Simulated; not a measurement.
The starting structures come from a database of crystals and need not be the phases stable at ambient conditions.

 Where the default PAW files enter, the runs use the earlier of the program's two default sets.

Input:

```yaml
crystal:
  lattice:
    - [2.87725, 0.00000, 0.00000]
    - [-1.43862, 2.49177, 0.00000]
    - [1.43862, 0.83059, 2.34926]
  atoms:
    - { symbol: Al, position: [0.00000, 0.50000, 0.50000] }
    - { symbol: N, position: [0.00000, 0.00000, 0.00000] }
```

Space group of this cell: Fm-3m, rock salt. The cell is taken as given; by r2SCAN its mean pressure is -6.3 GPa.

Calculation: r2SCAN (plane waves, PAW).

The current runs along the normal of the first two printed vectors; no spin-orbit coupling. Scaled by the factor s: all lengths (ions clamped). The meshes follow the cell: 16×16×16 and 12×12 across at s = 0.98, 14×14×14 and 12×12 across at s = 1.00, 14×14×14 and 12×12 across at s = 1.02.

| s | mean pressure (GPa) | slowest mid-gap decay constant κ (1/Å) |
|---|---|---|
| 0.98 | 10.9 | ? |
| 1.00 | -6.3 | 0.315 |
| 1.02 | -19.6 | 0.285 |

Task: Take the slope of the slowest mid-gap decay constant κ against ln s from the two given rows, extrapolate to s = 0.98, and say what the run there gives.

Result: Slope = (0.285 − 0.315) / ln 1.02 = -1.51 1/Å. The line gives 0.315 + (-1.51) × ln 0.98 = 0.346 1/Å. The run gives 0.345 1/Å, 0.001 1/Å under the line, 2 % of the predicted step.
